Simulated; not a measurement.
## TiC under a change: isotropic strain +5.04 %

Take TiC in the rock salt structure (space group Fm-3m, No. 225; a = 4.293 Å; relaxed with 0.1 eV smearing) as the base.

Perturbation: an isotropic linear strain of +5.04 %; the atoms relax in the strained cell.

All numbers come from PBEsol (PAW, scalar-relativistic without spin-orbit coupling). k-mesh 23×23×23 (Γ-centred); smearing 0.1 eV (Fermi–Dirac).

```json
[
 {"quantity": "volume per atom", "base": "9.89 Å³", "changed": "11.46 Å³", "shift": "+1.57 Å³"},
 {"quantity": "space group", "base": "Fm-3m (No. 225)", "changed": "Fm-3m (No. 225)", "shift": "–"},
 {"quantity": "energy relative to the base (free energy F)", "base": "0 meV/atom", "changed": "+163 meV/atom", "shift": "+163 meV/atom"},
 {"quantity": "pressure", "base": "0.0 GPa", "changed": "-29.3 GPa", "shift": "-29.3 GPa"},
 {"quantity": "band gap", "base": "zero", "changed": "zero", "shift": "–"}
]
```

Final structure:

```
CELL_PARAMETERS angstrom
      0.00000     2.25488     2.25488
      2.25488     0.00000     2.25488
      2.25488     2.25488     0.00000
ATOMIC_POSITIONS crystal
  C  0.00000 0.00000 0.00000
  Ti 0.50000 0.50000 0.50000
```

Relaxations can't break the symmetry they start with, and stability was not tested. So far from ambient conditions the real material may have changed phase. Run without spin polarisation: TiC.
